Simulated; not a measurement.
Functionals compared on a O vacancy (surface) in a 3x3 cell of the 1x1 (100) surface of rock-salt MgO (cut with top plane Mg + O), in the program (plane waves, PAW). The structure was relaxed with PBE; the other rows are single points on it, each with its references at the same level (the removed O counts as half an O2 molecule). Cutoff 420 eV (500 eV for r2SCAN). The points keep PBE's geometry, so the relaxation of a polaron and the settling of charge on one site are left out. All three functionals used the mesh 2x2x1.

Host crystal: rock-salt MgO, with a band gap (PBE, scalar-relativistic without spin-orbit coupling).

Set-up: 71 atoms, 6.4 Å thick at the start (thin: gaps and levels are the slab's own); mesh 2x2x1; 0.01 eV smearing; dipole correction on; 18 atoms held, the rest relaxed; held to the start's symmetry, so lower structures may exist; spin-polarised from one start with parallel moments (other orders not tried), no spin-orbit, no U. The starting moment vanished. These notes are the PBE run's. r2SCAN: The program's check for a lower electronic state was not made. HSE06: The program's check for a lower electronic state was not made.

```json
[
 {"functional": "PBE", "formation energy (eV)": "5.99", "gap of the slab on its k-mesh (eV)": "1.10", "highest filled level below the top vacuum level (eV)": "3.04", "magnetic moment of the cell (μB)": "0.00"},
 {"functional": "r2SCAN", "formation energy (eV)": "6.56", "gap of the slab on its k-mesh (eV)": "1.42", "highest filled level below the top vacuum level (eV)": "3.07", "magnetic moment of the cell (μB)": "0.00"},
 {"functional": "HSE06", "formation energy (eV)": "___", "gap of the slab on its k-mesh (eV)": "___", "highest filled level below the top vacuum level (eV)": "___", "magnetic moment of the cell (μB)": "0.00"}
]
```

Question: What belongs in the gaps?

Answer: 
- HSE06, formation energy (eV): 6.22
- HSE06, gap of the slab on its k-mesh (eV): 1.66
- HSE06, highest filled level below the top vacuum level (eV): 3.27

The program is a code for electronic structure.
